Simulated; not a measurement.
1T (CdI2-type) PtTe2 was calculated with PBEsol (plane waves, PAW).

Input:

Input:
```yaml
crystal:
  lattice:
    - [4.0259, 0.0, 0.0]
    - [-2.01295, 3.486532, 0.0]
    - [0.0, 0.0, 5.2209]
  atoms:
    - { symbol: Te, position: [0.333333, 0.666666, 0.254] }
    - { symbol: Te, position: [0.666667, 0.333334, 0.746] }
    - { symbol: Pt, position: [0.0, 0.0, 0.0] }
basis:
  ecutwfc: 520
  ecutrho_ratio: 4
  xc_grid: 2
kpoints:
  mp_grid: { grid: [18, 18, 12] }
hamiltonian:
  xc: pbesol
  dispersion: none
  pseudopotentials: { kind: paw }
scf:
  occupations: { method: fermi_dirac, width: 0.05 }
  convergence: { dr2_threshold: 0.0000000003 }
output:
  forces: true
  stress: true
  eigenvalues: true
```

The run printed, among other lines:

```
WARN the atoms were moved onto the symmetric positions of the space group found under crystal.symmetry.tolerance 1.0e-5 (fractional …
Crystal: 3 atoms, lattice volume = 73.283 Å³
Basis set: ecut = 520 eV, 1969 PW (Γ), exchange–correlation on 60×60×80 points (8 copies of the dense FFT grid, shifted against one another)
Bands: 30, of which v1, the nominal top of the filled ones, is band 25 counted from 1 (24 counted from 0)
Symmetry: 12 space group operations
Space group: P-3m1 (ITA 164), of the structure as read, at distance tolerance 4.2e-5 Å
k-points: 394 of 3888
Functional: x = pbesol(κ = 0.804, μ = 0.12345679012345678), c = pbesol(β = 0.046)
SCF iter   1: F=—  HF=-26188.072333 eV  |F-HF|=—  |Δ(HF+E_count)|=         —  Δρ=4.33e-3  dr2=1.48e-2
SCF iter   2: F=—  HF=-26188.072032 eV  |F-HF|=—  |Δ(HF+E_count)|=   3.01e-4  Δρ=3.12e-3  dr2=9.76e-3
  ...
SCF iter   7: F=—  HF=-26188.068438 eV  |F-HF|=—  |Δ(HF+E_count)|=   2.13e-9  Δρ=1.02e-6  dr2=6.34e-10
SCF iter   8: F=-26188.068438 eV  HF=-26188.068438 eV  |F-HF|=1.46e-11  |Δ(HF+E_count)|=  6.91e-11  Δρ=1.60e-7  dr2=1.49e-11
SCF 1 converged in 8 iterations: F = -26188.068438 eV  dr2 = 1.49e-11
SCF converged after 8 iterations
Free energy (F): -26188.068438 eV
Internal energy: -26188.058144 eV  (E = F + TS)
E sigma→0 (E₀):  -26188.063291 eV
Fermi energy:    13.703404 eV
--- Stress (GPa, compression-positive) ---
        1.795162      -0.000000      -0.000000
       -0.000000       1.795162       0.000000
       -0.000000       0.000000       1.059851
  P = ⅓ Tr σ = 1.5501 GPa (15.501 kbar)
```

The PAW data were made under PBE.

Note: cell and atoms aren't relaxed at this level (pressure 1.6 GPa).

The program is a quantum-chemistry and plane-wave code.
